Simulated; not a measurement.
Input and output of a self-consistent single point for CdHOF (P1, 8 atoms in the cell) (unnamed code).

Method: PBEsol, default PAW files made with PBE (plane waves; the unnamed code).

The change in words: lattice scaled by 0.98; basis.ecutwfc: 420 eV → 380 eV. Reference geometry:
```
CdHOF
1.0
    3.55203     0.00000     0.00000
    0.00000     4.86891     0.00000
   -0.00820     0.00000     5.65609
Cd H O F
2 2 2 2
Direct
  0.74778   0.75453   0.74221
  0.25224   0.25453   0.26663
  0.74970   0.68417   0.27240
  0.25030   0.18417   0.72760
  0.24816   0.02155   0.61969
  0.75184   0.52155   0.38031
  0.24887   0.47975   0.89420
  0.75113   0.97975   0.10580
```

Reference input (self-consistent single point, DFT, PBEsol, plane waves, default PAW files made with PBE): basis.ecutwfc = 420 eV; kpoints.mp_grid.grid = 5 3 3; hamiltonian.xc = pbesol; hamiltonian.pseudopotentials = {kind: paw} (the program's default PAW files); scf.occupations.method = fixed. This run's input differs from it in these lines:

Unnamed-code input:
```diff
@@ -3,5 +3,5 @@
   lattice:
-    - [3.55203200, 0.00000000, 0.00000000]
-    - [0.00000000, 4.86891300, 0.00000000]
-    - [-0.00820400, 0.00000000, 5.65609400]
+    - [3.48099100, 0.00000000, 0.00000000]
+    - [0.00000000, 4.77153500, 0.00000000]
+    - [-0.00804000, 0.00000000, 5.54297200]
   atoms:
@@ -16,3 +16,3 @@
 basis:
-  ecutwfc: 420.0
+  ecutwfc: 380.0
 kpoints:
```

Log, with long lists cut:

```
SCF iter   1: F=—  HF=-19123.425635 eV  |F-HF|=—  |Δ(HF+E_count)|=         —  Δρ=1.56e-2  dr2=1.42e-1  ethr=1.77e-3  ⟨swp⟩=4.5  Hψ=2985  notcnv=0  defer=138
all-band conjugate gradients solve this SCF's bands
preconditioner: auto → Resta (q_TF=auto, 2.594 Å⁻¹)
SCF iter   2: F=—  HF=-19123.385462 eV  |F-HF|=—  |Δ(HF+E_count)|=   4.02e-2  Δρ=2.92e-3  dr2=3.95e-3  ethr=2.08e-4  ⟨swp⟩=2.0  Hψ=1794  notcnv=0  defer=138
   [... lines left out ...]
SCF iter   5: F=—  HF=-19123.385351 eV  |F-HF|=—  |Δ(HF+E_count)|=   5.94e-6  Δρ=1.44e-4  dr2=2.11e-5  ethr=4.87e-7  ⟨swp⟩=2.0  Hψ=1434  notcnv=0  defer=88
SCF iter   6: F=—  HF=-19123.385342 eV  |F-HF|=—  |Δ(HF+E_count)|=   8.67e-6  Δρ=5.94e-5  dr2=3.52e-6  ethr=3.10e-8  ⟨swp⟩=2.8  Hψ=1415  notcnv=0  defer=84
SCF iter   7: F=—  HF=-19123.385346 eV  |F-HF|=—  |Δ(HF+E_count)|=   3.91e-6  Δρ=1.20e-5  dr2=1.39e-7  ethr=5.18e-9  ⟨swp⟩=2.0  Hψ=1434  notcnv=0  defer=84
SCF iter   8: F=-19123.385346 eV  HF=-19123.385346 eV  |F-HF|=1.63e-8  |Δ(HF+E_count)|=   2.09e-7  Δρ=6.69e-6  dr2=3.17e-8  ethr=1.47e-10  ⟨swp⟩=10.4  Hψ=4539  notcnv=0
SCF 1 converged in 8 iterations: F = -19123.385346 eV  dr2 = 3.17e-8
Free energy (F): -19123.385346 eV
Internal energy: -19123.385346 eV  (E = F + TS)
E sigma→0 (E₀):  -19123.385346 eV
Fermi energy:    6.031067 eV
--- Forces (eV/Å), atoms counted from 1 ---
  atom   1  Cd     0.02068852    -0.00974812    -0.45085240
  atom   2  Cd    -0.01995435     0.03711227     0.16113635
  atom   3  H      0.01665554     0.47013295    -0.30333245
  atom   4  H     -0.01680907     0.47043313     0.35324684
  atom   5  O      0.01094342    -0.60336647    -0.28982599
  atom   6  O     -0.01130598    -0.50441618     0.43794917
  atom   7  F      0.00473957     0.04220826     0.03706944
  atom   8  F     -0.00495742     0.09765589     0.05459117
--- Stress (GPa, compression-positive) ---
       -1.623082       0.006324       0.025283
        0.006324       0.638166      -0.081824
        0.025283      -0.081824      -0.355275
  P = ⅓ Tr σ = -0.4467 GPa (-4.467 kbar)
  The stress holds the Pulay correction. Without it, at fixed plane waves, as pw.x and ABINIT print it: P = -3.0911 GPa
```

The run converged in 8 iterations. Against the reference run the free energy hardly moves (within 1 meV/atom), the pressure goes from -5.92 to -0.45 GPa, the largest force goes from 0.471 to 0.669 eV/Å and the gap on the mesh goes from 1.648 to 1.806 eV. The near-equal energies are a cancellation: shrinking a cell under tension (negative pressure) lowers the energy, and the lower cutoff raises it by about as much. They don't show that the energy is insensitive to volume.

The starting cell comes from a database of computed structures (which also holds hypothetical and non-ambient phases and stackings), without a prior relaxation at this level. Its lattice was rescaled by up to half a per cent. One atom was moved a little off its site on purpose. For this run, on top of that: lattice scaled by 0.98. The unnamed code's pressure includes its estimate of the finite-basis (Pulay) stress. Without the estimate this run gives -3.09 GPa. The cutoff lies below the one recommended for these files.
